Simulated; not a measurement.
Pulling apart wurtzite CdSe on a (11-20) plane

A periodic column of 24 atoms of wurtzite CdSe on a (11-20) plane, 13.1 Å high with a cross-section of 54.31 Å², is opened rigidly by δ between two planes (CdSe and CdSe) that lie 2.19 Å apart in the crystal; no atom relaxes. E is the energy per area over the closed crystal. It reaches 0.98 J/m² at δ = 3.5 Å and 0.996 J/m² at 7 Å, which is taken as W, the work of separation into unrelaxed faces. Rose's binding relation, made for metals, has E = W·[1 - (1 + t)·exp(-t)] with t = δ/λ, so each row gives a t, and t should be a line through zero in δ. At large t a small error in W moves t much: 1 % in W is about 0.05 at t = 3. These are PBE (plane waves to 420 eV, PAW) values and carry that method's errors. All rows share a 4×4×2 k mesh and Fermi-Dirac smearing of 0.05 eV (energies taken to zero smearing), without spin polarisation or spin-orbit coupling.

```csv
δ (Å),t,E (J/m²)
0.30,0.56,0.107
0.45,0.84,0.206
0.60,1.13,0.312
0.80,1.52,0.448
1.00,1.92,0.569
1.70,?,?
```

The 5 complete rows are fitted with a straight line, t against δ. With u = δ - 0.63, the rows have u = -0.33000, -0.18000, -0.03000, 0.17000, 0.37000. Means: u 0, t 1.194. About the means, the sum of products is 0.59890 and the sum of squares of u is 0.30800; the slope is their ratio. Least squares gives t = 1.194 + 1.944·u. Residuals (row less fit): 0.008, -0.004, -0.006, -0.004, 0.007; standard error 0.008 (degrees of freedom: 3). The slope gives λ = 0.51 Å, and the line's value at δ = 0 is -0.03, where the relation has zero. The relation's largest opening stress is W/(e·λ) = 0.996/(2.718 × 0.51) × 10 = 7 GPa; the steepest step between computed openings has 7 GPa.

### Question
Predict the withheld t at δ = 1.70 from the fit, and compare with the calculation.

### Answer
u = 1.07000, so t = 1.194 + 1.944 × 1.07000 = 3.274. The calculation gives 3.29, 0.016 above the prediction (0.6 % of the range of t in the table). The row lies outside the fitted rows, so this is an extrapolation.

 Openings of 0.15, 1.3, 2.2 and 2.8 Å were run too and aren't shown. Only series are tabulated where E rises all the way to W of 0.6 J/m² or more and the shown t lie near a line through zero, so the table doesn't show how often the relation holds.

In energy, the predicted t means E = 0.996 × [1 - (1 + 3.27)·exp(-3.27)] = 0.83 J/m², against 0.84 J/m² from the run.

Each row is one calculation, so residuals can be the form's limits or numerical noise.
